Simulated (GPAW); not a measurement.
Input and output of a self-consistent single point for ZnS (P6_3mc, 4 atoms in the cell) (GPAW).

Level of theory: PBE+U, GPAW PAW datasets PBE (gpaw-data 1.0.1) (plane waves; GPAW).

```yaml
crystal:
  lattice:
    - [3.82270, 0.00000, 0.00000]
    - [-1.91135, 3.31055, 0.00000]
    - [0.00000, 0.00000, 6.26070]
  atoms:
    - { symbol: Zn, position: [0.33333, 0.66667, 0.00000] }
    - { symbol: Zn, position: [0.66667, 0.33333, 0.50000] }
    - { symbol: S, position: [0.33333, 0.66667, 0.37480] }
    - { symbol: S, position: [0.66667, 0.33333, 0.87480] }
```

Reference input (self-consistent single point, DFT PBE, plane waves, GPAW PAW datasets PBE (gpaw-data 1.0.1)): mode = pw; ecut = 850 eV; xc = PBE; kpts = 7 7 4; mesh shift (steps) = 0 0 0; occupations.name = methfessel-paxton; occupations.width = 0.272 eV; occupations.order = 1; nbands = -10; symmetry.symmorphic = false; symmetry.tolerance = 0.0005; maxiter = 100. This run's input differs from it in these lines:

```diff
@@ -16,2 +16,3 @@
             xc='PBE',
+            setups={'Zn': ':d,1.0'},
             kpts={'size': (7, 7, 4), 'gamma': True},
```

Log, with long lists cut:

```
     iter     time        total  log10-change:
                         energy   eigst   dens
iter:   1 --:--:--   -14.356359
iter:   2 --:--:--   -14.355690   -0.38  -1.17
iter:   3 --:--:--   -13.875260   -1.31  -1.20
iter:   4 --:--:--   -13.888406   -1.83  -1.49
iter:   5 --:--:--   -13.936774   -1.74  -1.63
iter:   6 --:--:--   -13.907527   -3.46  -2.30
iter:   7 --:--:--   -13.926380   -3.52  -2.43
iter:   8 --:--:--   -13.872042   -2.21  -2.35
iter:   9 --:--:--   -13.872622   -3.08  -3.10
iter:  10 --:--:--   -13.872472c  -4.33  -3.28
iter:  11 --:--:--   -13.872473c  -5.03  -3.32
iter:  12 --:--:--   -13.872737c  -4.32  -3.43
iter:  13 --:--:--   -13.872809c  -3.84  -3.48
iter:  14 --:--:--   -13.872473c  -4.54  -3.44
iter:  15 --:--:--   -13.872477c  -5.72  -4.60c
iter:  16 --:--:--   -13.872475c  -7.25  -4.39c
iter:  17 --:--:--   -13.872472c  -6.83  -4.47c
iter:  18 --:--:--   -13.872472c  -7.08  -4.63c
iter:  19 --:--:--   -13.872472c  -7.63c -4.73c
Converged after 19 iterations.

Dipole moment: (-0.000000, 0.000000, 3.419944) |e|*Ang

Energy contributions relative to reference atoms: (reference = -119437.893101)

Kinetic:        +24.886978
Potential:      -21.232414
External:        +0.000000
XC:             -17.710380
Entropy (-ST):   +0.003621
Local:           +0.180930
SIC:             +0.000000
--------------------------
Free energy:    -13.871265
Extrapolated:   -13.872472

Showing only first 2 kpts
 Kpt  Band  Eigenvalues  Occupancy
  0    16      3.67553    1.45636
  0    17      3.67555    1.45628
  0    18      5.89538   -0.00000
  0    19      6.80210   -0.00000

  1    16      3.53774    1.97395
  1    17      3.53775    1.97391
  1    18      6.78860   -0.00000
  1    19      6.95625   -0.00000

Fermi level: 3.75213

Gap: 2.220 eV
Transition (v -> c):
   [... lines left out ...]
Energy (eV): -13.872472

Forces in eV/Ang:
  0 Zn    0.00000    0.00000    0.00615
  1 Zn   -0.00000    0.00000    0.00615
  2 S    -0.00000   -0.00000   -0.00728
  3 S     0.00000    0.00000   -0.00728

Stress tensor:
    -0.008626    -0.000000    -0.000000
    -0.000000    -0.008626     0.000000
    -0.000000     0.000000    -0.009321
Stress (GPa, Voigt): [-1.382  -1.382  -1.4934  0.     -0.     -0.    ]
```

The run converged in 19 iterations. GPAW prints stress with tension positive. Against the reference run the pressure stays at 1.42 GPa and the largest force goes from 0.012 to 0.007 eV/Å.

The starting cell comes from a database of published, mostly measured structures (it also holds non-ambient and calculated ones), without a prior relaxation at this level. Spin polarisation is off. The U value is a test value. ZnS is a semiconductor, and the run gives a direct gap of 2.22 eV at Γ on this mesh. The top valence levels are partly filled only because the smearing (0.272 eV) is wide.

Cost on one core of a shared machine: roughly 70 s.
